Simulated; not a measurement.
The parent structure is PbTiO3 in the cubic perovskite structure (space group Pm-3m, No. 221; a = 3.936 Å).

One thing is altered: hydrostatic tension (pressure −1 GPa).

Levels (PAW, earlier PAW set): r2SCAN (500 eV, without spin-orbit coupling); HSE06 (420 eV, spin-orbit coupling left out).

The geometry is relaxed with r2SCAN.

r2SCAN lowest conduction level above the VBM at special points: Γ 1.93 eV; X 1.94 eV; M 3.60 eV

With HSE06 at the same geometry, the lowest conduction level above the VBM at special points goes from Γ 1.93 eV; X 1.94 eV; M 3.60 eV to Γ 2.75 eV; X 2.76 eV; M 4.62 eV.

Single points use the geometry relaxed with r2SCAN. Their cutoffs differ, which shifts pressures a little. The hybrid gap comes from the SCF mesh plus the semilocal run's edge points and a few special points and is an upper bound. The levels and masses belong to the bands next to the band gap. Load acts through the strain it causes; cell and atoms are relaxed under it. No phonon test of stability was made. All final runs are without spin polarisation. Many cubic perovskites are stable only at high temperature; tilts and polar distortions were not tested. This is not the structure that PbTiO3 has at room temperature and ambient pressure.
